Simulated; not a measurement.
The parent structure is Au in the fcc (Cu type) structure (space group Fm-3m, No. 225; a = 4.124 Å). Axes: x, y, z lie along the cube axes.

Level of theory: r2SCAN, no SOC.

Strains are applied to the cell and any free atomic positions relax; under biaxial strain the out-of-plane vector relaxes too.

One change was made to it. Results:

| quantity | base | after |
|---|---|---|
| pressure (mean of the normal stresses, compression positive) | 0.0 GPa | 2.2 GPa |
| energy relative to the base (free energy F) | 0 meV/atom | +1.5 meV/atom |
| shortest interatomic distance | 2.916 Å | 2.897 Å |

Question: Which of these changes matches the shifts?
A) biaxial strain −3.42 %, plane normal [001], relaxed out of plane
B) uniaxial strain ε_zz = −1.35 %
C) biaxial strain +0.91 %, plane normal [111], relaxed out of plane

Answer: B, uniaxial strain ε_zz = −1.35 %. For comparison, the energy relative to the base under change A: biaxial strain −3.42 %, plane normal [001], relaxed out of plane gives +11 meV/atom.

Without a gap, meshes like the base's 19×19×19 leave anisotropic stresses uncertain by several tenths of a GPa, and small strain energies with them. No phonon test of stability was made.
